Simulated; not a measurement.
```
TlI
1.0
    4.13681     0.00000     0.00000
    0.00000     4.13681     0.00000
    0.00000     0.00000     4.13681
Tl I
1 1
Cartesian
  0.00000   0.00000   0.00000
  2.06841   2.06841   2.06841
```

Levels: band masses from PBEsol with spin-orbit coupling, rigid bands; dielectric response from LDA.

Problem. How strongly do carriers couple to polar optical modes here, and what mobility does that allow at 300 K?

Solution. electrons: mass 0.26 mₑ, α = 1.77, about 85 cm²/(V·s) by Feynman's variational polaron with Hellwarth and Biaggio's mobility; holes: mass 0.47 mₑ, α = 2.4, about 33 cm²/(V·s) by Feynman's variational polaron with Hellwarth and Biaggio's mobility (ε∞ 8.3, static ε 45, LO 10.9 meV).

Model: isotropic Fröhlich coupling of one parabolic band to one effective longitudinal optical (LO) phonon, from the dielectric constants and phonon modes at the zone centre, chosen so that α equals the sum over the polar modes. Acoustic, nonpolar, intervalley and impurity scattering are left out, and they lower the mobility further; with several valleys or bands the averaged mass is a rough stand-in. Semilocal functionals tend to overestimate ε∞, which makes α low and the mobility high.

Formula and space group known from diffraction (Crystallography Open Database), not checked to be the room-temperature form: TlI (Pm-3m).
